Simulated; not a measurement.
Results of PBE0 form with 10 % exact exchange (PAW) for SnC (model structure, started from the zincblende type, F-43m, No. 216, 2 atoms in the cell).

Numerical settings: plane-wave cutoff 460 eV, 8×8×8 k mesh, Fermi–Dirac smearing 0.01 eV, scalar-relativistic PAW data made under PBE.

Cell (relaxed with PBEsol):

```yaml
crystal:
  lattice:
    - [0.00000, 2.51701, 2.51701]
    - [2.51701, 0.00000, 2.51701]
    - [2.51701, 2.51701, 0.00000]
  atoms:
    - { symbol: C, position: [0.75000, 0.75000, 0.75000] }
    - { symbol: Sn, position: [0.00000, 0.00000, 0.00000] }
```

**Question.** Estimate the band gap that the calculation returns.

**Answer.** 
* **band gap**: 1.35 eV (on the SCF k mesh)

Note: the relaxation could raise the start's symmetry but not lower it, so the cell can be a saddle point; cell and atoms aren't relaxed at this level (pressure 2.2 GPa).

Spin–orbit coupling is not included.

Static lattice: no zero-point or thermal effects.

A model structure was made by putting elements into a prototype or built by hand; it is no filed structure, need not be a known phase, and can be a saddle point held by its symmetry.

The program is a first-principles code.
